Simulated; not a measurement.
## Response to strain in Ta

Start from Ta in the bcc (W type) structure (space group Im-3m, No. 229; a = 3.254 Å; relaxed with 0.1 eV smearing). Axes: x, y, z lie along the cube axes.

Strains are applied to the cell and any free atomic positions relax.

All numbers come from an electronic-structure code, LDA, PAW, cutoff 420 eV, scalar-relativistic without spin-orbit coupling.

Candidates:
(a) uniaxial strain ε_zz = −0.50 %
(b) uniaxial strain ε_zz = −3.00 %
(c) uniaxial strain ε_zz = +2.00 %
(d) uniaxial strain ε_zz = +1.00 %

Notes on the quantities. energy relative to the base: free energy F.

**Question.** Order them by energy relative to the base, lowest first.

**Answer.** (a) uniaxial strain ε_zz = −0.50 % (+0.4 meV/atom), (d) uniaxial strain ε_zz = +1.00 % (+1.6 meV/atom), (c) uniaxial strain ε_zz = +2.00 % (+6.2 meV/atom), (b) uniaxial strain ε_zz = −3.00 % (+15 meV/atom)

Stability against distortions was not tested. All final runs are without spin polarisation.
